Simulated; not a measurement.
# One base run on B2Ru (Fddd, 6 atoms in the cell) and variants with one or two settings moved

```yaml
crystal:
  lattice:
    - [0.00000, 3.42431, 3.54170]
    - [1.98820, 0.00000, 3.54170]
    - [1.98820, 3.42431, 0.00000]
  atoms:
    - { symbol: B, position: [0.66350, 0.33650, 0.66350] }
    - { symbol: B, position: [0.33650, 0.66350, 0.33650] }
    - { symbol: B, position: [0.58650, 0.91350, 0.58650] }
    - { symbol: B, position: [0.91350, 0.58650, 0.91350] }
    - { symbol: Ru, position: [0.00000, 0.00000, 0.00000] }
    - { symbol: Ru, position: [0.25000, 0.25000, 0.25000] }
```

Base run A: PBE, self-consistent single point.

Its settings: basis.ecutwfc = 30.9 Ry; kpoints.mp_grid.grid = 9 9 9; hamiltonian.xc = pbe; hamiltonian.pseudopotentials = {kind: paw} (the program's default PAW files); scf.occupations.method = cold; scf.occupations.width = 0.0037 Ry.

The starting cell was generated: these elements placed on a structure prototype, without a prior relaxation; it need not be a known phase or ordering of this composition. In the base run, with a pressure of about 31 GPa the cell is away from its equilibrium volume at this level. The program's pressure includes its estimate of the finite-basis (Pulay) stress.

ΔF is the free energy per atom less that of run A. A dash stands where there is no value to compare (another energy zero or no entropy term, no result, no spin, no clean gap, or a mesh too coarse for one). Total energies depend on the potentials, the functional and any Hubbard or dispersion term, so they are compared only between runs that share all of them.

These are the values that this program gave, and no reference. The gap on the mesh is taken only over the k-points of the run, so it is an upper bound on the gap of the full bands and depends on where the mesh lies.

Run A gave: pressure (GPa) 30.51; largest force (eV/Å) 0.933; gap on the mesh (eV) 0.955; k-points 125.

Runs:
- B: hamiltonian.dispersion: default → d3bj [PBE-D3BJ]
- C: magnetization.noncollinear: default → true; magnetization.spin_orbit: default → true [PBE with spin-orbit coupling]
- D: crystal.symmetry.detect: default → false
- E: kpoints.mp_grid.shift: default → 0.5 0.5 0.5
- F: scf.convergence.dr2_threshold: default (1e-07 eV) → 1e-10 eV
- G: scf.occupations.method: cold → fermi_dirac; scf.occupations.width: 0.0037 Ry → 0.022 Ry
- H: scf.mixing.preconditioner: default (the program chose none) → kerker; scf.mixing.q_tf: default → 3
- I: scf.mixing.algorithm: default (the program chose MSR1) → broyden; scf.mixing.beta: default → 1

Problem. What does run E change against A?

Solution. The free energy stays essentially unchanged (within 1 meV/atom), the pressure stays at 30.51 GPa, the largest force stays at 0.933 eV/Å and the gap on the mesh goes from 0.955 to 0.818 eV. The shifted mesh samples other k-points, closer to the band edges; the electronic structure itself is the same.

```tsv
run	ΔF (meV/atom)	pressure (GPa)	largest force (eV/Å)	gap on the mesh (eV)	k-points
A	0.00	30.51	0.933	0.955	125
B	–	22.38	0.929	0.955	125
C	–	30.49	0.934	0.946	125
D	0.00	30.51	0.933	0.955	365
E	-0.02	30.51	0.933	0.818	365
F	0.00	30.51	0.933	0.955	125
G	-7.2	30.87	0.967	–	125
H	0.00	30.51	0.933	0.956	125
I	0.00	30.51	0.933	0.955	125
```

Keys are those of the program.
